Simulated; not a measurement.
A computed series for Ge: response to strain

Start from Ge in the diamond structure (space group Fd-3m, No. 227; a = 5.762 Å). Axes: x, y, z lie along the cube axes.

Strains are applied to the cell and any free atomic positions relax.

Method: Kohn–Sham DFT with the PBE functional, run with PAW and 420 eV plane waves, no spin-orbit coupling.

Notes on the quantities. energy relative to the base: free energy F; pressure: mean of the normal stresses, compression positive.

| change | energy relative to the base | volume per atom | pressure |
|---|---|---|---|
| base | 0 meV/atom | 23.91 Å³ | 0.0 GPa |
| tensor shear ε_xy = +1.43 % | +3.2 meV/atom | 23.90 Å³ | 0.0 GPa |
| tensor shear ε_xy = +0.86 % | +1.2 meV/atom | 23.91 Å³ | 0.0 GPa |
| tensor shear ε_xy = +0.29 % | +0.1 meV/atom | 23.91 Å³ | 0.0 GPa |
| tensor shear ε_xy = +0.57 % | +0.5 meV/atom | 23.91 Å³ | 0.0 GPa |
| tensor shear ε_xy = +1.71 % | +4.6 meV/atom | 23.90 Å³ | 0.1 GPa |
| tensor shear ε_xy = +1.14 % | +2.0 meV/atom | 23.91 Å³ | 0.0 GPa |
| tensor shear ε_xy = +2.00 % | +6.3 meV/atom | 23.90 Å³ | 0.1 GPa |

No phonon test of stability was made.
